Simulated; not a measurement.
# SnSe2: response to strain

Consider SnSe$_{2}$ in the CdI2 type structure (space group P-3m1, No. 164; a = 3.840 Å, c = 6.007 Å; layered, stacked along the Cartesian z axis). Axes: x lies along a and z along c of the hexagonal cell.

Strains are applied to the cell and any free atomic positions relax.

All numbers come from DFT with PBE-D3(BJ), PAW potentials and a 420 eV plane-wave cutoff, no spin-orbit coupling.

Candidates:
(a) uniaxial strain ε_xx = +0.50 %
(b) uniaxial strain ε_xx = +2.00 %
(c) uniaxial strain ε_xx = −1.50 %
(d) uniaxial strain ε_xx = −2.00 %
(e) uniaxial strain ε_xx = −0.50 %

For the base:

* **Smallest direct gap**: 0.82 eV

Q: Order them by smallest direct gap, lowest first.

A: (b) uniaxial strain ε_xx = +2.00 % (0.65 eV), (a) uniaxial strain ε_xx = +0.50 % (0.78 eV), (e) uniaxial strain ε_xx = −0.50 % (0.86 eV), (c) uniaxial strain ε_xx = −1.50 % (0.95 eV), (d) uniaxial strain ε_xx = −2.00 % (0.99 eV)

No phonon test of stability was made.
